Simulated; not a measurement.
A structure of Pd 3C slid on a slip plane off equilibrium:

```
CELL_PARAMETERS angstrom
      2.78810     0.00000     0.00000
     -1.39405     2.41457     0.00000
      0.55762     0.00000    20.48827
ATOMIC_POSITIONS crystal
  Pd 0.00000 0.00000 0.00000
  Pd 0.31111 0.66667 0.11111
  Pd 0.62222 0.33333 0.22222
  Pd 0.93333 0.00000 0.33333
  Pd 0.24444 0.66667 0.44444
  Pd 0.55556 0.33333 0.55556
  Pd 0.86667 0.00000 0.66667
  Pd 0.17778 0.66667 0.77778
  Pd 0.48889 0.33333 0.88889
```

The numbers are results of PBE (plane waves to 420 eV, PAW), not measurements. No spin–orbit coupling. Its k-point mesh 21×21×3, Fermi–Dirac width 0.05 eV.

Q: What forces act on the atoms (eV/Å, in the order given)?

A: 
| atom | Fx | Fy | Fz |
|---|---|---|---|
| Pd1 | -0.391 | -0.237 | 0.450 |
| Pd2 | 0.040 | 0.004 | 0.029 |
| Pd3 | -0.001 | 0.001 | 0.003 |
| Pd4 | -0.005 | -0.002 | 0.002 |
| Pd5 | 0.000 | 0.000 | 0.000 |
| Pd6 | 0.005 | 0.002 | -0.002 |
| Pd7 | 0.001 | -0.001 | -0.003 |
| Pd8 | -0.040 | -0.004 | -0.029 |
| Pd9 | 0.391 | 0.237 | -0.450 |
